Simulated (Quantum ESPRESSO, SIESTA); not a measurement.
A Quantum ESPRESSO input for a self-consistent single point of Mg (P-1, 2 atoms in the cell) (DFT, PBE, plane waves, SSSP 1.1.2 efficiency (PBE) pseudopotentials):

```fortran
&CONTROL
   calculation = 'scf',
   prefix = 'mg',
   outdir = './tmp',
   pseudo_dir = './',
   tprnfor = .true.,
   tstress = .true.,
/
&SYSTEM
   ibrav = 0,
   celldm(1) = 6.21160513,
   nat = 2,
   ntyp = 1,
   ecutwfc = 35,
   ecutrho = 280,
   occupations = 'smearing',
   smearing = 'fd',
   degauss = 0.0073499,
/
&ELECTRONS
   conv_thr = 1.0d-9,
/
ATOMIC_SPECIES
Mg    24.3050  Mg.pbe-n-kjpaw_psl.0.3.0.UPF
ATOMIC_POSITIONS {alat}
Mg    0.49438802    0.29225759    0.40599860
Mg    0.50561202   -0.29225759    1.21705442
K_POINTS {automatic}
12 12 6  0 0 0
CELL_PARAMETERS {alat}
   0.50000002    -0.86602539     0.00000000
   0.50000002     0.86602539     0.00000000
   0.00000000     0.00000000     1.62305302
```

Write the same calculation as an input for SIESTA.

One input that does it (others would too):

```
# files in the folder: Mg.psml (PseudoDojo PBE standard)
SystemName  Mg
SystemLabel Mg

NumberOfAtoms                2
NumberOfSpecies              1
%block ChemicalSpeciesLabel
  1 12 Mg
%endblock ChemicalSpeciesLabel
LatticeConstant              1.0 Ang
%block LatticeVectors
     1.643520000   -2.846660000    0.000000000
     1.643520000    2.846660000    0.000000000
     0.000000000    0.000000000    5.335040000
%endblock LatticeVectors
AtomicCoordinatesFormat      Fractional
%block AtomicCoordinatesAndAtomicSpecies
     0.325653000    0.663123000    0.250145000  1
     0.674347000    0.336877000    0.749855000  1
%endblock AtomicCoordinatesAndAtomicSpecies

XC.functional                GGA
XC.authors                   PBE
PAO.BasisSize                TZP
PAO.EnergyShift              0.005 Ry
MeshCutoff                   350 Ry
%block kgrid.MonkhorstPack
   12   0   0  0.0
    0  12   0  0.0
    0   0   6  0.0
%endblock kgrid.MonkhorstPack
OccupationFunction           FD
ElectronicTemperature        1160.45 K

MaxSCFIterations             150
SCF.Mixer.Method             Pulay
SCF.Mixer.Weight             0.25
SCF.Mixer.History            8
SCF.DM.Tolerance             1.0E-04
Diag.ParallelOverK           true
WriteForces                  true
```

Basis settings and potentials, where a program has them, do not carry over. This input uses DFT, GGA PBE, numerical atomic orbitals TZP, PseudoDojo PBE standard norm-conserving potentials (rewritten from UPF to PSML).

The starting cell has typed, rounded lattice constants, without a prior relaxation at this level. Its lattice was rescaled by a random factor within 2.5 % of one. For this run, on top of that: atoms moved at random.
